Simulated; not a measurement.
## What O → F does to LaMnO3

Consider LaMnO3 (space group R-3c, No. 167; a = 5.504 Å, c = 13.196 Å (hexagonal axes); ferromagnetic).

One thing is altered: every O is replaced by F; the structure is relaxed again.

Method: PBEsol, no spin-orbit coupling. k-mesh 9×9×9 (Γ-centred); smearing 0.05 eV (Fermi–Dirac), for the changed cell.

```tsv
quantity	base	changed	shift
volume per atom	11.54 Å³	13.73 Å³	+2.19 Å³
density	6.96 g/cm³	6.07 g/cm³	-0.89 g/cm³
lattice parameter a	5.504 Å	6.642 Å	+1.138 Å
c/a ratio	2.398	1.624	-0.774
band gap	zero	zero	–
magnetic state	ferromagnetic	ferromagnetic	–
largest site moment	2.98 μB	3.06 μB	+0.08 μB
```

Stability against distortions was not tested. As relaxed here, LaMnF3 is a hypothetical phase, not in the database extracts checked. No Hubbard U is applied and the magnetic state is the run's own (LaMnF3 ferromagnetic; LaMnO3 ferromagnetic); both were started with parallel Mn moments and antiferromagnetic order was not tried, so gaps and moments can be off. LaMnF3 changed shape or symmetry markedly on relaxing and may have left the parent's structure type. In its common phase, real LaMnO3 is an antiferromagnetic insulator at low temperature.
